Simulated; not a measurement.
The parent structure is VBiO$_{4}$ (space group I4_1/a, No. 88).

Space group I4₁/a, origin choice 1 (No. 88); a = b = 5.121 Å, c = 11.623 Å, α = β = γ = 90.00°

```json
[
 {"atom": "Bi", "site": "4a", "symmetry": "-4..", "x": "0.0000", "y": "0.0000", "z": "0.0000"},
 {"atom": "V", "site": "4b", "symmetry": "-4..", "x": "0.0000", "y": "0.0000", "z": "0.5000"},
 {"atom": "O", "site": "16f", "symmetry": "1", "x": "0.2511", "y": "0.3610", "z": "0.0787"}
]
```
(The calculation used a cell of 12 atoms; values per cell refer to that cell.)

All numbers come from r2SCAN, no SOC, earlier PAW set.

For the base:

| Quantity | Value |
|---|---|
| Volume per atom | 12.70 Å³ |
| c/a ratio | 2.270 |

One thing is altered: cell and atoms relaxed at a pressure of 18 GPa.

Q: Estimate the effect on the volume per atom and c/a ratio.

A: The volume per atom shrinks by 1.24 Å³ (12.70 Å³ → 11.46 Å³); the c/a ratio falls by 0.037 to 2.233.

Load acts through the strain it causes; cell and atoms are relaxed under it. Stability against distortions was not tested. Competing high-pressure phases were not computed. Seeded moments were not kept for the base. The final runs are not spin-polarised.
